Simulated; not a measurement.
A relaxation of cell and atoms of Ag2BiSbTe4 (I-4m2, 8 atoms in the cell) with the program.

Computed with PBEsol, harder PAW files (source: dft) made with PBE (plane waves).

```
CELL_PARAMETERS angstrom
     -3.09813     3.09813     6.15726
      3.09813    -3.09813     6.15726
      3.09813     3.09813    -6.15726
ATOMIC_POSITIONS crystal
  Ag 0.50000 0.50000 0.00000
  Ag 0.25000 0.75000 0.50000
  Sb 0.75000 0.25000 0.50000
  Bi 0.00000 0.00000 0.00000
  Te 0.00017 0.50017 0.50000
  Te 0.49983 0.99983 0.50000
  Te 0.74566 0.74566 0.00000
  Te 0.25434 0.25434 0.00000
```

Reference input (self-consistent single point, DFT, PBEsol, plane waves, harder PAW files (source: dft) made with PBE): basis.ecutwfc = 640 eV; kpoints.mp_grid.grid = 5 5 5; hamiltonian.xc = pbesol; hamiltonian.pseudopotentials = {kind: paw, source: dft}; scf.occupations.method = cold; scf.occupations.width = 0.136 eV. This run's input differs from it in these lines:

Input:
```diff
@@ -15,3 +15,3 @@
 basis:
-  ecutwfc: 640.0
+  ecutwfc: 385.0
 kpoints:
@@ -28,2 +28,4 @@
     width: 0.136
+relax:
+  cell: {}
 output:
```

The program printed (abridged):

```
   [... SCF lines of the steps left out ...]
relax step   1: F+E_penalty+E_count = -67777.11647088 eV  Δ(F+E_penalty+E_count) = +0.000e0 eV  max|allowed force component| = 1.843e-1 eV/Å  Δτ_max = 0.0000 Å  P = -3.081 GPa  Ω = 236.399 Å³  (8 SCF iters, dr2 threshold 1.00e-7 eV, accepted)
relax step   2: F+E_penalty+E_count = -67782.72646291 eV  Δ(F+E_penalty+E_count) = -5.610e0 eV  max|allowed force component| = 7.533e-2 eV/Å  Δτ_max = 0.0570 Å  P = +25.830 GPa  Ω = 212.994 Å³  energy of the carried Pulay correction = +7.291e0 eV  [...]
   [... lines left out ...]
relax step  31: F+E_penalty+E_count = -67777.29373900 eV  Δ(F+E_penalty+E_count) = +2.405e-3 eV  max|allowed force component| = 2.118e-5 eV/Å  Δτ_max = 0.0002 Å  P = -0.009 GPa  Ω = 222.006 Å³  energy of the carried Pulay correction = -2.413e-3 eV  [...]
relax step  32: F+E_penalty+E_count = -67777.29957812 eV  Δ(F+E_penalty+E_count) = -5.839e-3 eV  max|allowed force component| = 9.530e-5 eV/Å  Δτ_max = 0.0000 Å  P = +0.000 GPa  Ω = 222.006 Å³  stress off target by 4.75e-2 GPa  SCF on the basis [...]
basis re-selected at this cell: Δ(F+E_penalty+E_count) = -5.839e-3 eV, ΔP = +0.009 GPa vs the last step
the relaxation is at rest under the 8 symmetry operations that the run kept from its start: a minimum is not shown …
Stability not checked (fill_not_monotonic)
Free energy (F): -67777.299578 eV
Internal energy: -67777.296097 eV  (E = F + TS)
   [... lines left out ...]
Fermi energy:    12.228628 eV
  cell:  # Å, volume = 222.0064 Å³
   [... lines left out ...]
    - { symbol: Te, position: [0.003432910874211352, 0.5034329108742114, 0.5] }
    - { symbol: Te, position: [0.4965670891257886, 0.9965670891257885, 0.5] }
    - { symbol: Te, position: [0.740871232359235, 0.740871232359235, -2.0258128103254252e-18] }
    - { symbol: Te, position: [0.2591287676407649, 0.2591287676407649, -1.065102284717867e-18] }
```

The run converged. 

Summary of the result:
- Free energy E − TS (on the zero of these files) = -67777.2996 eV
- Fermi level (on the code's own zero) = 12.23 eV
- Pressure = 0.00 GPa
- Final cell = a = b = c = 7.4205 Å, α = β = 131.87°, γ = 70.43°
- Final volume per atom = 27.75 Å³
- Relaxation steps = 32

The starting cell comes from a database of computed structures (which also holds hypothetical and non-ambient phases and stackings), without a prior relaxation at this level. The relaxation keeps the symmetry of its start, so its end need not be a minimum. The program's pressure includes its estimate of the finite-basis (Pulay) stress. Without the estimate this run gives -50.50 GPa. The cutoff lies below the one recommended for these files. The run gives no clean gap (levels at the Fermi energy touch, overlap or are partly filled at this smearing), which alone does not show that the compound is a metal.

Cost on one core of a shared machine: roughly 20 min.
